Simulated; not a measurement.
**NbSb2, pressure series**

Start from NbSb2 (space group C2/m, No. 12; a = 10.2283 Å, b = 3.6146 Å, c = 8.3107 Å, α = γ = 90.00°, β = 120.03°).

Cell and atoms are relaxed at each pressure.

All numbers come from PBEsol (plane waves to 420 eV, PAW, scalar-relativistic without spin-orbit coupling).

Notes on the quantities. enthalpy: H = E + PV relative to the base's energy.

| case | enthalpy | shortest interatomic distance |
|---|---|---|
| base | – | 2.791 Å |
| pressure 0.3 GPa | +0.04 eV/atom | 2.788 Å |
| pressure 0.7 GPa | +0.10 eV/atom | ? |
| pressure 1.5 GPa | +0.21 eV/atom | 2.776 Å |

Q: Complete the table.

A: 
- pressure 0.7 GPa, shortest interatomic distance: 2.784 Å

Load acts through the strain it causes; cell and atoms are relaxed under it. Whether these cells are dynamically stable was not tested. The final runs are not spin-polarised.

The program is a first-principles code.
